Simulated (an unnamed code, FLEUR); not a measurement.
An unnamed-code input for a self-consistent single point of LiAg₃ (Pm-3m, 4 atoms in the cell) (DFT, PBEsol, plane waves, PAW files made with PBE):

Unnamed-code input:
```yaml
crystal:
  lattice:
    - [3.952731, 0.000000, 0.000000]
    - [0.000000, 3.952731, 0.000000]
    - [0.000000, 0.000000, 3.952731]
  atoms:
    - { symbol: Li, position: [0.000000, 0.000000, 0.000000] }
    - { symbol: Ag, position: [0.000000, 0.500000, 0.500000] }
    - { symbol: Ag, position: [0.500000, 0.000000, 0.500000] }
    - { symbol: Ag, position: [0.500000, 0.500000, 0.000000] }
basis:
  ecutwfc: 420.0
kpoints:
  mp_grid:
    grid: [8, 8, 8]
hamiltonian:
  xc: pbesol
  pseudopotentials:
    paw: { folder: ./paw }
    kind: paw
scf:
  occupations:
    method: fermi_dirac
    width: 0.05
output:
  forces: true
  eigenvalues: true
  stress: true
```

**Question.** Translate this input to FLEUR.

**Answer.** One input that does it, except for the stress, which this FLEUR input does not give (others would do too):

Input of the input generator:

```
scf LiAg3
&input film=f /
7.4695790343 0.0000000000 0.0000000000
0.0000000000 7.4695790343 0.0000000000
0.0000000000 0.0000000000 7.4695790343
1.0
1.0 1.0 1.0

4
3 0.0000000000 0.0000000000 0.0000000000
47 0.0000000000 0.5000000000 0.5000000000
47 0.5000000000 0.0000000000 0.5000000000
47 0.5000000000 0.5000000000 0.0000000000

&comp jspins=1 /
&exco xctyp='PBEs' /
&kpt div1=8 div2=8 div3=8 gamma=t /
&end /
```

```xml
<?xml version="1.0" encoding="UTF-8" standalone="no"?>
<fleurInput fleurInputVersion="0.39">
   <comment>
      scf LiAg3                                                                                           
   </comment>
   <calculationSetup>
      <cutoffs Kmax="4.4" Gmax="13.2" GmaxXC="13.2" numbands="0"/>
      <scfLoop itmax="60" minDistance="0.00001" maxIterBroyd="99" imix="Anderson" alpha="0.05" precondParam="0.0" spinf="2.0"/>
      <coreElectrons ctail="T" frcor="F" kcrel="0" coretail_lmax="0"/>
      <xcFunctional name="PBEs" relativisticCorrections="F"/>
      <magnetism jspins="1"/>
      <soc l_soc="F" theta="0.0" phi="0.0" spav="F"/>
      <expertModes spex="0" secvar="F"/>
      <geometryOptimization l_f="T" forcealpha="1.0" forcemix="BFGS" epsdisp="0.00001" epsforce="0.00001"/>
      <ldaU l_linMix="F" mixParam="0.05" spinf="1.0"/>
   </calculationSetup>
   <cell>
      <bzIntegration valenceElectrons="52.0" mode="hist" fermiSmearingEnergy="0.00183747">
         <kPointListSelection listName="default-1"/>
         <!-- k-points included here -->
         <xi:include xmlns:xi="http://www.w3.org/2001/XInclude" href="kpts.xml"> </xi:include>
      </bzIntegration>
      <!-- symmetry operations included here -->
      <xi:include xmlns:xi="http://www.w3.org/2001/XInclude" href="sym.xml"> </xi:include>
      <bulkLattice scale="1.0">
         <bravaisMatrix>
            <row-1>    7.4695790342999997     0.0000000000000000     0.0000000000000000</row-1>
            <row-2>    0.0000000000000000     7.4695790342999997     0.0000000000000000</row-2>
            <row-3>    0.0000000000000000     0.0000000000000000     7.4695790342999997</row-3>
         </bravaisMatrix>
      </bulkLattice>
   </cell>
   <atomSpecies>
      <species name="Lithium (Li)" element="Li" atomicNumber="3">
         <mtSphere radius="1.82" gridPoints="629" logIncrement="0.016"/>
         <atomicCutoffs lmax="8" lnonsphr="6"/>
         <electronConfig flipSpins="F">
            <coreConfig>(1s1/2)</coreConfig>
            <valenceConfig>(2s1/2)</valenceConfig>
            <stateOccupation state="(2s1/2)" spinUp="0.5" spinDown="0.5"/>
         </electronConfig>
         <energyParameters s="2" p="2" d="3" f="4"/>
      </species>
      <species name="Silver (Ag)" element="Ag" atomicNumber="47">
         <mtSphere radius="2.52" gridPoints="869" logIncrement="0.015"/>
         <atomicCutoffs lmax="10" lnonsphr="8"/>
         <electronConfig flipSpins="F">
            <coreConfig>(1s1/2) (2s1/2) (2p1/2) (2p3/2) (3s1/2) (3p1/2) (3p3/2) (4s1/2) (3d3/2) (3d5/2)</coreConfig>
            <valenceConfig>(4p1/2) (4p3/2) (5s1/2) (4d3/2) (4d5/2)</valenceConfig>
            <stateOccupation state="(5s1/2)" spinUp="0.5" spinDown="0.5"/>
         </electronConfig>
         <energyParameters s="5" p="5" d="4" f="4"/>
         <lo type="SCLO" l="1" n="4" eDeriv="0"/>
      </species>
   </atomSpecies>
   <atomGroups>
      <atomGroup species="Lithium (Li)">
         <relPos label="                   1">.0000000000 .0000000000 .0000000000</relPos>
         <force calculate="T" relaxXYZ="TTT"/>
      </atomGroup>
      <atomGroup species="Silver (Ag)">
         <relPos label="                   2">.0000000000 1.000/2.000 1.000/2.000</relPos>
         <relPos label="                   3">1.000/2.000 .0000000000 1.000/2.000</relPos>
         <relPos label="                   4">1.000/2.000 1.000/2.000 .0000000000</relPos>
         <force calculate="T" relaxXYZ="TTT"/>
      </atomGroup>
   </atomGroups>
   <output dos="F" band="F" slice="F">
      <checks vchk="F" cdinf="F"/>
      <bandDOS minEnergy="-.5*Htr" maxEnergy="0.5*Htr" sigma="0.015" storeEVData="T"/>
      <vacuumDOS vacdos="F" integ="F" star="F" nstars="0" locx1="0.0" locy1="0.0" locx2="0.0" locy2="0.0" nstm="0" tworkf="0.0"/>
      <unfoldingBand unfoldBand="F" supercellX="1" supercellY="1" supercellZ="1"/>
      <plotting iplot="0" polar="F">
         <plot TwoD="T" vec1="  1.0  0.0  0.0" vec2="  0.0  1.0  0.0" vec3="  0.0  0.0  1.0" zero="  0.0  0.0  0.0" file="plot"/>
      </plotting>
      <chargeDensitySlicing numkpt="0" minEigenval="0.0" maxEigenval="0.0" nnne="0" pallst="F"/>
      <specialOutput eonly="F"/>
      <magneticCircularDichroism mcd="F" energyLo="-10.0" energyUp="0.0"/>
   </output>
  <!-- We include the file relax.xml here to enable relaxations (see documentation) -->
  <xi:include xmlns:xi="http://www.w3.org/2001/XInclude" href="relax.xml"> <xi:fallback/> </xi:include>
</fleurInput>
```

Basis, cutoffs, solver keys and any potentials are the target program's own. This input uses DFT, PBEsol, all-electron FLAPW (FLEUR), scalar-relativistic valence.

The starting cell comes from a database of computed structures (which also holds hypothetical and non-ambient phases and stackings), without a prior relaxation at this level. Its lattice was rescaled by a random factor within 2.5 % of one. For this run, on top of that: lattice scaled by 0.98.
